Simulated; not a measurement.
A 48-atom cell of Sn on the Pt site in monolayer 1T PtS2, charge 0, off equilibrium (a step of a relaxation). Method: PBE, PAW (plane waves to 420 eV). 3×3×1 Γ-centred k-points, no spin polarisation. The relaxation began from host sites, with small random moves.

```
48
Lattice="14.301 0.000 0.000 -7.151 12.385 0.000 0.000 0.000 20.000" Properties=species:S:1:pos:R:3 pbc="T T T"
Sn    -0.052     0.028     9.992
S      0.013     2.006    11.230
S      1.796     1.056     8.717
Pt    -1.785     3.101    10.060
S     -1.791     5.163    11.220
S     -0.007     4.125     8.776
Pt    -3.567     6.191     9.998
S     -3.569     8.263    11.229
S     -1.793     7.218     8.774
Pt    -5.313     9.258    10.009
S     -5.323    11.333    11.188
S     -3.584    10.324     8.771
Pt     3.610    -0.049     9.996
S      3.570     2.057    11.229
S      5.366     1.040     8.770
Pt     1.802     3.135    10.043
S      1.792     5.168    11.226
S      3.581     4.128     8.765
Pt     0.006     6.186    10.000
S      0.002     8.252    11.220
S      1.783     7.232     8.775
Pt    -1.785     9.287     9.992
S     -1.788    11.359    11.221
S      0.009    10.323     8.772
Pt     7.152     0.003    10.008
S      7.143     2.069    11.225
S      8.939     1.029     8.764
Pt     5.368     3.091     9.995
S      5.370     5.156    11.227
S      7.151     4.126     8.763
Pt     3.567     6.197    10.001
S      3.574     8.249    11.224
S      5.355     7.223     8.768
Pt     1.785     9.282     9.996
S      1.792    11.361    11.226
S      3.582    10.318     8.767
Pt    10.704    -0.043     9.965
S     10.733     2.070    11.226
S     12.559     1.065     8.750
Pt     8.939     3.087    10.002
S      8.936     5.158    11.220
S     10.721     4.122     8.768
Pt     7.154     6.186    10.005
S      7.153     8.249    11.232
S      8.934     7.228     8.779
Pt     5.412     9.299    10.033
S      5.335    11.316    11.191
S      7.112    10.313     8.727
```

Task: Which atoms (counted from 1) feel the largest forces, and how much energy is released by the end of this relaxation?

Result: 
```tsv
atom	Fx	Fy	Fz	size (eV/Å)
S2	0.10	2.85	2.09	3.54
S39	-2.53	1.09	-1.56	3.17
S47	-1.49	-0.53	1.88	2.45
Sn1	1.57	-1.27	-0.40	2.06
S48	0.60	-1.67	-0.80	1.95
S11	1.02	-0.72	1.42	1.89
```
Relaxation lowers the energy by 1.50 eV.
